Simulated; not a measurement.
Here is the system:

Host crystal: monolayer 1H WS2, with a band gap (PBE, scalar-relativistic without spin-orbit coupling).

End structure of Ag on monolayer 1H WS2, one in a 3x3 cell, started at the site 'bridge S-S (span 3.2 Å)':

```xyz
28
Lattice="9.5622 0.0000 0.0000 -4.7811 8.2811 0.0000 0.0000 0.0000 22.5000" Properties=species:S:1:pos:R:3 pbc="T T T"
W      0.0004     1.8444    11.2609
W     -1.5899     4.5989    11.2610
W     -3.1890     7.3611    11.2575
W      3.1900     1.8479    11.2575
W      1.5937     4.6006    11.2500
W      0.0080     7.3604    11.2575
W      6.3819     1.8443    11.2611
W      4.7878     4.6011    11.2499
W      3.1913     7.3676    11.2500
S      1.5998     0.9207    12.8309
S     -0.0074     3.6758    12.8420
S     -1.5906     6.4468    12.8303
S      4.7811     0.9207    12.8302
S      3.1906     3.6878    12.8265
S      1.6019     6.4405    12.8260
S      7.9726     0.9354    12.8420
S      6.3894     3.6765    12.8415
S      4.7801     6.4408    12.8266
S      1.5965     0.9226     9.6877
S     -0.0009     3.6799     9.6812
S     -1.5907     6.4428     9.6884
S      4.7845     0.9227     9.6886
S      3.1907     3.6864     9.6827
S      1.6006     6.4412     9.6831
S      7.9724     0.9278     9.6813
S      6.3830     3.6802     9.6816
S      4.7814     6.4415     9.6826
Ag    -1.5922     2.7638    14.9713
```

Slab: 28 atoms; k 2x2x1, smearing 0.01 eV, dipole-corrected; 1 atoms held, the rest relaxed; held to the part of the start's symmetry that mesh and held atoms allow; spin-polarised, ending with about 0.5 μB a cell, a value that depends on the mesh; orders that need a larger cell were not tried, no spin-orbit, no U, no dispersion correction. The slab shows no gap over 0.04 eV on its mesh. At the end it is bonded to 3 S. In PBE it is, or lies within 0.03 eV of, the lowest of the starts that converged.

A negative adsorption energy means that the adsorbate is more stable on the surface than in its reference.

Question: Predict the change of the step from the bottom to the top vacuum level, against the clean slab from PBE.

Answer: -0.38 eV

Question: Give the adsorption energy against an atom of fcc Ag at the level PBE.

Answer: 2.14 eV

Question: Predict the work function of the top face from PBE.

Answer: 4.00 eV
